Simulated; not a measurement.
**Response to strain in Na2Te**

Start from Na$_{2}$Te in the anti-fluorite structure (space group Fm-3m, No. 225; a = 7.246 Å). Axes: x, y, z lie along the cube axes.

Strains are applied to the cell and any free atomic positions relax; under biaxial strain the out-of-plane vector relaxes too.

The values are results of PBEsol (PAW, no spin-orbit coupling), not measurements.

Notes on the quantities. pressure: mean of the normal stresses, compression positive.

```csv
variant,band gap,volume per atom,pressure
base,2.02 eV,31.70 Å³,0.01 GPa
"biaxial strain −2.08 %, plane normal [111], relaxed out of plane",2.04 eV,30.84 Å³,0.60 GPa
"biaxial strain −1.67 %, plane normal [111], relaxed out of plane",2.04 eV,31.01 Å³,0.48 GPa
"biaxial strain −1.25 %, plane normal [111], relaxed out of plane",2.03 eV,…,…
"biaxial strain −0.42 %, plane normal [111], relaxed out of plane",2.03 eV,31.53 Å³,0.12 GPa
"biaxial strain +0.42 %, plane normal [111], relaxed out of plane",1.99 eV,31.89 Å³,-0.11 GPa
"biaxial strain +0.83 %, plane normal [111], relaxed out of plane",1.96 eV,32.06 Å³,-0.21 GPa
"biaxial strain +1.67 %, plane normal [111], relaxed out of plane",1.91 eV,32.42 Å³,-0.42 GPa
"biaxial strain +2.08 %, plane normal [111], relaxed out of plane",1.88 eV,32.59 Å³,-0.52 GPa
"biaxial strain +2.50 %, plane normal [111], relaxed out of plane",1.85 eV,32.77 Å³,-0.61 GPa
```

**Question.** What belongs in the blanks?

**Answer.** 
- biaxial strain −1.25 %, plane normal [111], relaxed out of plane, volume per atom: 31.19 Å³
- biaxial strain −1.25 %, plane normal [111], relaxed out of plane, pressure: 0.35 GPa

With Te present, leaving out spin-orbit coupling can change the band edges. No phonon test of stability was made.
